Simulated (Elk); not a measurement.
A working Elk input for a sheet of MgI₂ (3 atoms in the cell) (DFT, PBEsol, all-electron FP-LAPW, Elk's shipped species files, LAPW+lo basis):

```
tasks
  0

xctype
  22

rgkmax
  7.5

gmaxvr
  14.0

nxoapwlo
  1

stype
  0

swidth
  0.00367493

maxscl
  100

avec
    7.6740723304   -0.0000000842    0.0000000000
   -3.8370360923    6.6459416307    0.0000000000
    0.0000000000    0.0000000000   32.7586215786

sppath
  './'

atoms
  2
  'Mg.in'
  1
  0.0000000000  0.0000000000  0.5000000000    0.0 0.0 0.0
  'I.in'
  2
  0.3333333333  0.6666666667  0.5961950000    0.0 0.0 0.0
  0.6666666667  0.3333333333  0.4038050000    0.0 0.0 0.0

ngridk
  4 4 1
```

The run converged in 14 iterations: total energy -392723.7206 eV. Each of these slips is then made, one at a time:

(1)
```diff
-  22
+  6
```

(2)
```diff
   'Mg.in'
-  1
+  2
```

Question: Predict the outcome of each change.

Answer: 
(1) A number to which the code assigns no functional. The program stopped before any SCF iteration, with the message: Error(getxcdata): xctype not defined : 6.

(2) An atom count that does not match the list of atoms. The program stopped before any SCF iteration.
```
Error(readinput): error reading from elk.in
Problem occurred in 'atoms' block
Check input convention in manual
```

The starting cell was generated: these elements placed on a structure prototype, without a prior relaxation; it need not be a known phase or ordering of this composition. Its lattice was rescaled in the plane by a random factor within 2.5 % of one. Values depend on the basis (sphere radii, cutoffs, local orbitals), which need not be converged.

Left out of this page: 3 runs of the series outside the window shown, repeating another row's setting, or not comparable; 1 run of the series held back from this collection.
